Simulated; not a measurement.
## Mn3N2: pressure series

Take Mn3N2 (space group I4/mmm, No. 139; a = 2.794 Å, c = 11.850 Å; ferromagnetic; a cell from a computed database, its experimental status unchecked) as the base.

Cell and atoms are relaxed at each pressure.

Method: PBEsol, spin-orbit coupling left out.

Notes on the quantities. enthalpy: H = E + PV relative to the base's energy.

```json
[
 {"case": "base", "enthalpy": "–", "shortest interatomic distance": "185.7 pm"},
 {"case": "pressure −1 GPa", "enthalpy": "-0.06 eV/atom", "shortest interatomic distance": "[?]"},
 {"case": "pressure 0.3 GPa", "enthalpy": "+0.02 eV/atom", "shortest interatomic distance": "185.6 pm"},
 {"case": "pressure 0.7 GPa", "enthalpy": "+0.04 eV/atom", "shortest interatomic distance": "185.5 pm"},
 {"case": "pressure 1.5 GPa", "enthalpy": "+0.09 eV/atom", "shortest interatomic distance": "[?]"},
 {"case": "pressure 3 GPa", "enthalpy": "+0.17 eV/atom", "shortest interatomic distance": "[?]"}
]
```

### Question
Complete the table.

### Answer

- pressure −1 GPa, shortest interatomic distance: 185.9 pm
- pressure 1.5 GPa, shortest interatomic distance: 185.4 pm
- pressure 3 GPa, shortest interatomic distance: 185.1 pm

The magnetic state is the one reached from the starting moments; the real material's order can differ, and small cells can't hold many antiferromagnetic ones. Load acts through the strain it causes; cell and atoms are relaxed under it. Stability against distortions was not tested.
